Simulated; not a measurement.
# Step by step: formation energy of the neutral V_O + V_Sr in SrTiO3 (I4/mcm)

We look at the formation energy of the neutral V_O + V_Sr in SrTiO3 (I4/mcm). Reaction: 16 SrTiO3 (I4/mcm) → cell A + Sr (fcc) + 1/2 O2 (gas).

A: a supercell of 80 sites of SrTiO3 (I4/mcm) with one empty Sr site amid 12 O; one empty O site amid 2 Ti; the closest two of these centres are 2.9 Å apart; atoms over 4.5 Å from these centres sit 0.20 Å off their sites on average, so the host itself has distorted; the host is a cell whose start was taken from, or built on, an entry of a structure database, and that this text hasn't matched to a measured one; spin state with PBE: run without spin.

Method: PAW, neutral cells at 0 K with nuclei at rest, on structures from PBE. The program runs with its default PAW set. Larger cells are relaxed from a start prepared with the learned potential CHGNet, on a coarser mesh till forces fall under 0.03 eV/Å, which some starts already meet. A dispersion term (D3(BJ), or D4 for r2SCAN) was computed beside these levels and is taken off wherever the name lacks it. Space groups of crystals are read within 0.01 Å. Mesh and cell size may move defect energies by 0.1 eV or more. The value holds for the reservoirs listed; other chemical potentials shift it. The host distorts throughout a defect's cell, so the value holds the energy of that distortion too. Cell A has symmetry Cm within 0.02 Å and got no random move, so less symmetric positions, which may lie lower, weren't tried.

Total energies of the cells in eV, at zero smearing width. They compare only within one column; the weights balance every element.

```csv
cell,atoms,weight,PBE
A: SrTiO3:V_O + V_Sr,78,+1,-119954.63494
Sr (fcc),1,+1,-3544.22153
SrTiO3 (I4/mcm),80,−1,-124071.85999
O2 (gas),2,+1/2,-1129.93688
```

PBE: (-119954.63494) + (-3544.22153) − (-124071.85999) + 1/2 × (-1129.93688) = 8.035 eV.
